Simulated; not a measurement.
Be on the Ga site in beta Ga2O3 (start: the Ga(1) site; 120-site cell, 2×2×2 shifted sampling). Calculation: PBE, PAW (plane waves to 420 eV). Total energies of the localised charge states, counted from that of charge 0, and their image corrections (point charge with alignment); the host's valence-band maximum lies at 7.561 eV on the cells' energy zero and its gap is 2.01 eV.

```json
[
 {"charge": "0", "moment (μB)": "1.0", "E − E(first) (eV)": "0.000", "correction (eV)": "0.000"},
 {"charge": "−1", "moment (μB)": "not spin-polarised", "E − E(first) (eV)": "7.579", "correction (eV)": "0.258"}
]
```

### Question
Derive the transition levels above the valence-band maximum and say which of them are thermodynamic.

### Answer
A level is the Fermi energy at which two charges have equal formation energy: ε(q/q′) = [E(q′) + corr(q′) − E(q) − corr(q)] / (q − q′) − E_VBM.
ε(0/−1) = [(7.579 + 0.258) − (0.000 + 0.000)] / 1 − 7.561 = 0.28 eV
Thermodynamic levels at least 0.1 eV inside the gap: (0/−1) at 0.28 eV. Nearly all of this height is the image correction of 0.258 eV, which is right only if the neutral state's hole is truly localised. PBE tends to spread acceptor holes in oxides too widely and to put their levels too close to the valence band, so this level doesn't show that Be is a shallow acceptor. Charges with a result: +1, 0, −1. Others weren't obtained, and one of them could lie lower, also by skipping a charge. At charge +1 the carrier sat in host band states, shallow at most. Flagged in the runs: a host whose relaxation on this sampling wasn't shown to rest.
